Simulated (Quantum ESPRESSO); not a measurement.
Output of a Quantum ESPRESSO run (abridged):

```
     Message from routine setup:
     using ibrav=0 with symmetry is DISCOURAGED, use correct ibrav instead
     G-vector sticks info
     --------------------
     sticks:   dense  smooth     PW     G-vecs:    dense   smooth      PW
     Sum         853     853    241                69879    69879   10875

     bravais-lattice index     =            0
     lattice parameter (alat)  =       5.1580  a.u.
     unit-cell volume          =     517.1044 (a.u.)^3
     number of atoms/cell      =            6
     number of atomic types    =            3
     number of electrons       =        47.00
     number of Kohn-Sham states=           29
     kinetic-energy cutoff     =     100.0000  Ry
     charge density cutoff     =     400.0000  Ry
     scf convergence threshold =      1.0E-11
     mixing beta               =       0.2000
     number of iterations used =            8  plain     mixing
     Exchange-correlation= PBESOL
                           (   1   4  10   8   0   0   0)

     crystal axes: (cart. coord. in units of alat)
               a(1) = (   1.000000   0.000000   0.000000 )
               a(2) = (   0.000000   1.000000   0.000000 )
               a(3) = (   0.000000   0.000000   3.768310 )

     reciprocal axes: (cart. coord. in units 2 pi/alat)
               b(1) = (  1.000000  0.000000  0.000000 )
               b(2) = (  0.000000  1.000000  0.000000 )
               b(3) = (  0.000000  0.000000  0.265371 )

     ./Mn.upf
     Pseudo is Norm-conserving + core correction, Zval = 15.0
     Using radial grid of 1448 points,  6 beta functions with:

     ./Fe.upf
     Pseudo is Norm-conserving + core correction, Zval = 16.0
     Using radial grid of 1426 points,  6 beta functions with:

     ./Si.upf
     Pseudo is Norm-conserving + core correction, Zval =  4.0
     Using radial grid of 1510 points,  6 beta functions with:

     atomic species   valence    mass     pseudopotential
     Mn               15.00    54.93800     Mn( 1.00)
     Fe               16.00    55.84500     Fe( 1.00)
     Si                4.00    28.08500     Si( 1.00)

     Starting magnetic structure
     atomic species   magnetization
     Mn              0.267
     Fe              0.000
     Si              0.000

     16 Sym. Ops., with inversion, found

   Cartesian axes

     site n.     atom                  positions (alat units)
         1        Mn     tau(   1) = (   0.0000000   0.0000000   1.8841552  )
         2        Fe     tau(   2) = (   0.0000000   0.0000000   0.0000000  )
         3        Si     tau(   3) = (   0.5000000   0.5000000   1.3736622  )
         4        Si     tau(   4) = (   0.5000000   0.5000000   2.3946482  )
         5        Si     tau(   5) = (   0.5000000   0.5000000   3.2571014  )
         6        Si     tau(   6) = (   0.5000000   0.5000000   0.5112090  )

     number of k points=    20  Fermi-Dirac smearing, width (Ry)=  0.0073
                       cart. coord. in units 2pi/alat
        k(    1) = (   0.0000000   0.0000000   0.0000000), wk =   0.0102041
        k(    2) = (   0.0000000   0.0000000  -0.1326855), wk =   0.0102041
        k(    3) = (   0.0000000   0.1428571   0.0000000), wk =   0.0408163
   [... 17 lines left out ...]

     Dense  grid:    69879 G-vectors     FFT dimensions: (  36,  36, 125)

     Initial potential from superposition of free atoms

     starting charge      46.9968, renormalised to      47.0000

     Self-consistent Calculation

     iteration #  1     ecut=   100.00 Ry     beta= 0.20
     Davidson diagonalization with overlap
     ethr =  1.00E-02,  avg # of iterations =  3.4

     total energy              =    -501.65513779 Ry
     estimated scf accuracy    <       1.62085097 Ry

     total magnetization       =     1.66 Bohr mag/cell
     absolute magnetization    =     2.23 Bohr mag/cell

     iteration #  2     ecut=   100.00 Ry     beta= 0.20
     Davidson diagonalization with overlap
     ethr =  3.45E-03,  avg # of iterations =  2.5

     total energy              =    -501.81873188 Ry
     estimated scf accuracy    <       2.06385455 Ry

     total magnetization       =     1.65 Bohr mag/cell
     absolute magnetization    =     2.10 Bohr mag/cell

     iteration #  3     ecut=   100.00 Ry     beta= 0.20
     Davidson diagonalization with overlap
     ethr =  3.45E-03,  avg # of iterations =  2.0

     total energy              =    -501.84572072 Ry
     estimated scf accuracy    <       6.75192988 Ry

     total magnetization       =     1.91 Bohr mag/cell
     absolute magnetization    =     2.30 Bohr mag/cell

   [... 32 blocks of this kind left out ...]

     iteration # 36     ecut=   100.00 Ry     beta= 0.20
     Davidson diagonalization with overlap
     ethr =  1.00E-13,  avg # of iterations =  3.7

     total energy              =    -502.05892660 Ry
     estimated scf accuracy    <          1.7E-11 Ry

     total magnetization       =     0.31 Bohr mag/cell
     absolute magnetization    =     0.35 Bohr mag/cell

     iteration # 37     ecut=   100.00 Ry     beta= 0.20
     Davidson diagonalization with overlap
     ethr =  1.00E-13,  avg # of iterations =  2.9

     Magnetic moment per site  (integrated on atomic sphere of radius R)
     atom   1 (R=0.360)  charge= 13.3405  magn=  0.2889
     atom   2 (R=0.360)  charge= 14.4675  magn=  0.0101
     atom   3 (R=0.356)  charge=  1.8470  magn= -0.0035
     atom   4 (R=0.356)  charge=  1.8470  magn= -0.0035
     atom   5 (R=0.356)  charge=  1.8232  magn= -0.0005
     atom   6 (R=0.356)  charge=  1.8232  magn= -0.0005

     End of self-consistent calculation

 ------ SPIN UP ------------

          k = 0.0000 0.0000 0.0000 (  8705 PWs)   bands (ev):

   -73.2729 -65.1890 -39.5383 -39.5383 -39.3507 -34.0783 -34.0783 -34.0427
     0.0563   1.3507   1.5787   4.8248   6.0009   9.8219  10.1008  10.6127
    11.5765  12.0792  12.0792  12.3390  12.6591  12.6591  12.9001  13.7797
    16.4702  17.9333  17.9333  19.1295  19.1295

          k = 0.0000 0.0000-0.1327 (  8790 PWs)   bands (ev):

   -73.2729 -65.1890 -39.5383 -39.5383 -39.3507 -34.0783 -34.0783 -34.0427
     0.2987   0.5384   3.1021   3.1247   8.0186   8.0774  10.1010  10.6125
    11.9859  12.0802  12.0802  12.3233  12.6573  12.6573  12.9001  13.7797
    17.7992  18.1420  18.2282  18.2282  18.4640

   [... 18 blocks of this kind left out ...]

 ------ SPIN DOWN ----------

          k = 0.0000 0.0000 0.0000 (  8705 PWs)   bands (ev):

   -73.2618 -64.8996 -39.5267 -39.5267 -39.3396 -33.7917 -33.7917 -33.7013
     0.0609   1.3595   1.5839   4.8313   6.0111   9.8626  10.1120  10.7551
    11.5852  12.0880  12.0880  12.4200  12.9070  12.9839  12.9839  14.0675
    16.5360  17.9395  17.9395  19.1423  19.1423

          k = 0.0000 0.0000-0.1327 (  8790 PWs)   bands (ev):

   -73.2618 -64.8996 -39.5267 -39.5267 -39.3396 -33.7917 -33.7917 -33.7013
     0.2996   0.5497   3.1069   3.1331   8.0246   8.1034  10.1121  10.7549
    11.9971  12.0886  12.0886  12.4365  12.9070  12.9823  12.9823  14.0675
    17.8071  18.2012  18.2324  18.2324  18.4809

   [... 18 blocks of this kind left out ...]

     the Fermi energy is    13.4435 ev

!    total energy              =    -502.05892660 Ry
     estimated scf accuracy    <          2.8E-12 Ry
     smearing contrib. (-TS)   =      -0.00821565 Ry
     internal energy E=F+TS    =    -502.05071095 Ry

     The total energy is F=E-TS. E is the sum of the following terms:
     one-electron contribution =    -359.25654525 Ry
     hartree contribution      =     204.35096293 Ry
     xc contribution           =     -84.38101498 Ry
     ewald contribution        =    -262.76411365 Ry

     total magnetization       =     0.31 Bohr mag/cell
     absolute magnetization    =     0.35 Bohr mag/cell

     convergence has been achieved in  37 iterations

     Forces acting on atoms (cartesian axes, Ry/au):

     atom    1 type  1   force =     0.00000000    0.00000000    0.00000000
     atom    2 type  2   force =     0.00000000    0.00000000    0.00000000
     atom    3 type  3   force =     0.00000000    0.00000000    0.00767897
     atom    4 type  3   force =     0.00000000    0.00000000   -0.00767897
     atom    5 type  3   force =     0.00000000    0.00000000    0.00604194
     atom    6 type  3   force =     0.00000000    0.00000000   -0.00604194

     Total force =     0.013818     Total SCF correction =     0.000001

          total   stress  (Ry/bohr**3)                   (kbar)     P=      -51.63
  -0.00035999   0.00000000   0.00000000          -52.96        0.00        0.00
   0.00000000  -0.00035999   0.00000000            0.00      -52.96        0.00
   0.00000000   0.00000000  -0.00033288            0.00        0.00      -48.97

   JOB DONE.
```

**Question.** Reconstruct the input of this run.

**Answer.** Other spellings and defaults could give the same log, and not every line can be read from it. The input that was run (DFT, PBEsol, plane waves, PseudoDojo standard norm-conserving (PBESOL) pseudopotentials):

```fortran
&CONTROL
 calculation = 'scf'
 prefix = 'run'
 outdir = './tmp/'
 pseudo_dir = './'
 tprnfor = .true.
 tstress = .true.
/
&SYSTEM
 ibrav = 0
 nat = 6
 ntyp = 3
 ecutwfc = 100
 occupations = 'smearing'
 smearing = 'fd'
 degauss = 0.0073499
 nspin = 2
 starting_magnetization(1) = 0.267
/
&ELECTRONS
 conv_thr = 1.0e-11
 mixing_beta = 0.2
/
ATOMIC_SPECIES
Mn    54.9380  Mn.upf
Fe    55.8450  Fe.upf
Si    28.0850  Si.upf
ATOMIC_POSITIONS {angstrom}
Mn    0.000000000    0.000000000    5.142745000
Fe    0.000000000    0.000000000    0.000000000
Si    1.364735000    1.364735000    3.749369670
Si    1.364735000    1.364735000    6.536120330
Si    1.364735000    1.364735000    8.890160427
Si    1.364735000    1.364735000    1.395329573
K_POINTS {automatic}
7 7 2  0 0 0
CELL_PARAMETERS {angstrom}
   2.729470000     0.000000000     0.000000000
   0.000000000     2.729470000     0.000000000
   0.000000000     0.000000000    10.285490000
```

The starting cell comes from a database of computed structures (which also holds hypothetical and non-ambient phases and stackings), without a prior relaxation at this level. The moments shrank to a small part of their start, a low-spin state that need not be the lowest. With a pressure of about -5 GPa the cell is away from its equilibrium volume at this level.
